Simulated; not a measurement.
TeO2 (started in space group P2_12_12_1, No. 19, and relaxed to the tetragonal structure below)

Space group P4₁2₁2 (No. 92); a = 4.837 Å, b = 4.837 Å, c = 7.469 Å, α = 90.00°, β = 90.00°, γ = 90.00°

```json
[
 {"atom": "Te", "site": "4a", "symmetry": "..2", "x": "0.0207", "y": "0.0207", "z": "0.0000"},
 {"atom": "O", "site": "8b", "symmetry": "1", "x": "0.1413", "y": "0.2508", "z": "0.1927"}
]
```

Calculations: DFT with PBEsol, PAW potentials and a 420 eV plane-wave cutoff, no spin-orbit coupling, earlier PAW set. Γ-centred 6×6×4 mesh, Fermi–Dirac width 0.05 eV.

| Quantity | Result |
|---|---|
| Volume per atom | 14.56 Å³ |
| Density | 6.07 g/cm³ |
| Band gap | 2.97 eV, indirect, k = (1/3, 0, 1/4) in the run's primitive reciprocal basis → k = (0.167, 1/3, 0) in the run's primitive reciprocal basis |
| Total energy | -2673.787 eV/atom (σ→0; compares only within this code and set-up) |

Spin-orbit coupling, missing from the scalar runs, can matter with Te. Stability against distortions was not tested.
